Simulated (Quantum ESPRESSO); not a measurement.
## Quantum ESPRESSO run on a sheet of ZrSe2 (3 atoms in the cell): self-consistent single point

Method: PBE, PSlibrary PAW (PBE) pseudopotentials (plane waves; Quantum ESPRESSO).

Input:

```fortran
&CONTROL
    calculation = 'scf'
    prefix = 'zrse2'
    outdir = './tmp'
    pseudo_dir = './'
    tprnfor = .true.
    tstress = .true.
/
&SYSTEM
    ibrav = 0
    nat = 3
    ntyp = 2
    ecutwfc = 55
    ecutrho = 330
    occupations = 'smearing'
    smearing = 'marzari-vanderbilt'
    degauss = 0.0073499
/
&ELECTRONS
    conv_thr = 1.0d-9
    mixing_beta = 0.5
/
ATOMIC_SPECIES
Zr    91.2240  Zr.pbe-spn-kjpaw_psl.1.0.0.UPF
Se    78.9710  Se.pbe-n-kjpaw_psl.1.0.0.UPF
CELL_PARAMETERS {bohr}
   7.2047773816     0.0000000000     0.0000000000
  -3.6023886908     6.2395203950     0.0000000000
   0.0000000000     0.0000000000    32.3140710667
ATOMIC_POSITIONS {crystal}
Zr   -0.0036170000   -0.0036530000    0.5004380000
Se    0.3339640000    0.6700290000    0.5906880000
Se    0.6696540000    0.3336240000    0.4088740000
K_POINTS {automatic}
5 5 1  0 0 0
```

Output, abridged:

```
     file Zr.pbe-spn-kjpaw_psl.1.0.0.UPF: wavefunction(s)  4S 4P renormalized
     file Se.pbe-n-kjpaw_psl.1.0.0.UPF: wavefunction(s)  4S renormalized
     G-vector sticks info
     --------------------
     sticks:   dense  smooth     PW     G-vecs:    dense   smooth      PW
     Sum        1177     769    223               146887    79869   12231

     bravais-lattice index     =            0
     lattice parameter (alat)  =       7.2048  a.u.
     unit-cell volume          =    1452.6582 (a.u.)^3
     number of atoms/cell      =            3
     number of atomic types    =            2
     number of electrons       =        24.00
     number of Kohn-Sham states=           16
     kinetic-energy cutoff     =      55.0000  Ry
     charge density cutoff     =     330.0000  Ry
     scf convergence threshold =      1.0E-09
     mixing beta               =       0.5000
     number of iterations used =            8  plain     mixing
     Exchange-correlation= SLA  PW   PBX  PBC
                           (   1   4   3   4   0   0   0)

     crystal axes: (cart. coord. in units of alat)
               a(1) = (   1.000000   0.000000   0.000000 )
               a(2) = (  -0.500000   0.866025   0.000000 )
               a(3) = (   0.000000   0.000000   4.485089 )

     reciprocal axes: (cart. coord. in units 2 pi/alat)
               b(1) = (  1.000000  0.577350 -0.000000 )
               b(2) = (  0.000000  1.154701  0.000000 )
               b(3) = (  0.000000 -0.000000  0.222961 )

     ./Zr.pbe-spn-kjpaw_psl.1.0.0.UPF
     Pseudo is Projector augmented-wave + core cor, Zval = 12.0
     Shape of augmentation charge: PSQ
     Using radial grid of 1225 points,  6 beta functions with:
     Q(r) pseudized with 0 coefficients

     ./Se.pbe-n-kjpaw_psl.1.0.0.UPF
     Pseudo is Projector augmented-wave + core cor, Zval =  6.0
     Shape of augmentation charge: PSQ
     Using radial grid of 1211 points,  4 beta functions with:
     Q(r) pseudized with 0 coefficients

     atomic species   valence    mass     pseudopotential
     Zr               12.00    91.22400     Zr( 1.00)
     Se                6.00    78.97100     Se( 1.00)

     No symmetry found

   Cartesian axes

     site n.     atom                  positions (alat units)
         1        Zr     tau(   1) = (  -0.0017905  -0.0031636   2.2445092  )
         2        Se     tau(   2) = (  -0.0010505   0.5802621   2.6492885  )
         3        Se     tau(   3) = (   0.5028420   0.2889269   1.8338365  )

     number of k points=    13  Marzari-Vanderbilt smearing, width (Ry)=  0.0073
                       cart. coord. in units 2pi/alat
        k(    1) = (   0.0000000   0.0000000   0.0000000), wk =   0.0800000
        k(    2) = (   0.0000000   0.2309401   0.0000000), wk =   0.1600000
        k(    3) = (   0.0000000   0.4618802   0.0000000), wk =   0.1600000
   [... 10 lines left out ...]

     Dense  grid:   146887 G-vectors     FFT dimensions: (  45,  45, 192)

     Smooth grid:    79869 G-vectors     FFT dimensions: (  36,  36, 160)

     Initial potential from superposition of free atoms

     starting charge      23.9977, renormalised to      24.0000

     negative rho (up, down):  1.263E-04 0.000E+00

     Self-consistent Calculation

     iteration #  1     ecut=    55.00 Ry     beta= 0.50
     Davidson diagonalization with overlap
     ethr =  1.00E-02,  avg # of iterations =  2.2

     Threshold (ethr) on eigenvalues was too large:
     Diagonalizing with lowered threshold

     Davidson diagonalization with overlap
     ethr =  5.52E-04,  avg # of iterations =  1.9

     negative rho (up, down):  1.240E-04 0.000E+00

     total energy              =    -686.12423349 Ry
     estimated scf accuracy    <       0.13682486 Ry

     iteration #  2     ecut=    55.00 Ry     beta= 0.50
     Davidson diagonalization with overlap
     ethr =  5.70E-04,  avg # of iterations =  2.8
     Minimization algorithm failed to find Fermi energy: reverting to bisection
     Possible cause: smearing is larger than the electronic band-gap.

     negative rho (up, down):  1.285E-04 0.000E+00

     total energy              =    -686.14154035 Ry
     estimated scf accuracy    <       0.05086708 Ry

     iteration #  3     ecut=    55.00 Ry     beta= 0.50
     Davidson diagonalization with overlap
     ethr =  2.12E-04,  avg # of iterations =  2.5

     negative rho (up, down):  1.279E-04 0.000E+00

     total energy              =    -686.15457507 Ry
     estimated scf accuracy    <       0.02156755 Ry

   [... 6 blocks of this kind left out ...]

     iteration # 10     ecut=    55.00 Ry     beta= 0.50
     Davidson diagonalization with overlap
     ethr =  5.09E-11,  avg # of iterations =  4.3

     negative rho (up, down):  1.305E-04 0.000E+00

     WARNING: integrated charge=    24.00000832, expected=    24.00000000

     total energy              =    -686.15752210 Ry
     estimated scf accuracy    <          8.6E-09 Ry

     iteration # 11     ecut=    55.00 Ry     beta= 0.50
     Davidson diagonalization with overlap
     ethr =  3.57E-11,  avg # of iterations =  2.0

     negative rho (up, down):  1.305E-04 0.000E+00

     End of self-consistent calculation

          k = 0.0000 0.0000 0.0000 ( 10055 PWs)   bands (ev):

   -50.5120 -28.5549 -28.4419 -28.4408 -13.9258 -13.0078  -5.0120  -3.6079
    -3.5940  -2.0684  -1.0461  -1.0389   0.0750   0.0913   0.7568   3.5275

          k = 0.0000 0.2309 0.0000 ( 10051 PWs)   bands (ev):

   -50.5081 -28.5414 -28.5015 -28.4542 -13.6102 -13.0029  -4.5919  -4.2014
    -3.4539  -2.9919  -1.8378  -1.6425   0.0032   0.9814   1.3395   2.5683

   [... 11 blocks of this kind left out ...]

     the Fermi energy is    -0.6657 ev

     WARNING: integrated charge=    24.00000828, expected=    24.00000000

!    total energy              =    -686.15752210 Ry
     estimated scf accuracy    <          1.0E-10 Ry
     smearing contrib. (-TS)   =       0.00000005 Ry
     internal energy E=F+TS    =    -686.15752215 Ry

     The total energy is F=E-TS. E is the sum of the following terms:
     one-electron contribution =    -509.29867944 Ry
     hartree contribution      =     257.17812707 Ry
     xc contribution           =     -30.86116220 Ry
     ewald contribution        =     145.72632380 Ry
     one-center paw contrib.   =    -548.90213138 Ry

     convergence has been achieved in  11 iterations

     negative rho (up, down):  1.305E-04 0.000E+00

     Forces acting on atoms (cartesian axes, Ry/au):

     atom    1 type  1   force =     0.00023675    0.00061084   -0.00584979
     atom    2 type  2   force =     0.00152789   -0.00157880    0.01126023
     atom    3 type  2   force =    -0.00176463    0.00096797   -0.00541044

     Total force =     0.014128     Total SCF correction =     0.000016

     negative rho (up, down):  1.305E-04 0.000E+00
          total   stress  (Ry/bohr**3)                   (kbar)     P=        3.40
   0.00002080  -0.00000220   0.00000666            3.06       -0.32        0.98
  -0.00000220   0.00001673  -0.00000514           -0.32        2.46       -0.76
   0.00000666  -0.00000514   0.00003183            0.98       -0.76        4.68

   JOB DONE.
```

The run converged in 11 iterations.

The starting cell was generated: these elements placed on a structure prototype, without a prior relaxation; it need not be a known phase or ordering of this composition. Its atoms were displaced at random.

Cost on one core of a shared machine: roughly 50 s.
